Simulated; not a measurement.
## A thin layer of composition AlN (4 atoms a cell, 2.7 Å from the lowest to the highest atom), a constructed model, named by its composition alone, at the in-plane lattice given

Level of theory: PBE with D3(BJ) dispersion (plane waves to 420 eV, PAW).

Slab: 4 atoms; k 9x9x1, smearing 0.025 eV, dipole-corrected; all atoms relaxed; symmetry of the start imposed; no spin, no spin-orbit, no U.

End structure:

```xyz
4
Lattice="3.1300 0.0000 0.0000 -1.5650 2.7107 0.0000 0.0000 0.0000 20.5000" Properties=species:S:1:pos:R:3 pbc="T T T"
Al     0.0000     1.8071     8.1449
N      1.5650     0.9036     8.0702
Al     1.5650     2.7107    10.7746
N      0.0000     1.8071    10.8103
```

| Item | Result |
|---|---|
| gap of the slab on its k-mesh | 2.68 eV |
| highest filled level below the top vacuum level | 4.90 eV |
| energy released by relaxation from two flat AlN layers 2.9 Å apart, in-plane lattice held | 0.030 eV |
| cost | around 100 core-seconds (rough) |
